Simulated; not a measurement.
O on the 1x1 (110) surface of rutile TiO2 (cut with top plane O), one in a 1x1 cell, started at the site 'top O'

Host crystal: rutile TiO2, with a band gap (PBE, scalar-relativistic without spin-orbit coupling).

The numbers are results of PBE (plane waves to 420 eV, PAW), not measurements.

Model: 25-atom slab, 12.7 Å thick at the start under the adsorbate, 8x3x1 mesh, Fermi-Dirac 0.01 eV, dipole correction, 12 atoms held, the rest relaxed; start symmetry kept, larger cells not searched; spin-polarised, no spin-orbit, no U, no dispersion correction. The slab shows no gap over 0.04 eV on its mesh. The net moment nearly vanished (0.04 μB a cell), but the end state is still spin-polarised, with spins of both signs that almost cancel (absolute magnetisation 0.87 μB a cell). At the end it is bonded to O. In PBE this state lies 1.33 eV over the lowest of the starts that converged ('over O at depth 1.2 Å', where the adsorbate paired with a surface O atom).

| Item | Value |
|---|---|
| energy of the end state, in which the adsorbate paired with a surface O atom, against ½ O2(g) | 2.53 eV |
| work function of the top face | 6.96 eV |
| change of the step from the bottom to the top vacuum level, against the clean slab | 1.72 eV |
| energy released by relaxation | 0.32 eV |
| height of the binding atom over the mean of the host atoms within 0.3 Å of the top one | 1.333 Å |
| largest move of a host atom | 0.22 Å |
| caution | the clean host was not checked against rearrangement in a larger or rattled cell |
| cost | around 40 core-minutes (rough) |

A negative adsorption energy means that the adsorbate is more stable on the surface than in its reference.
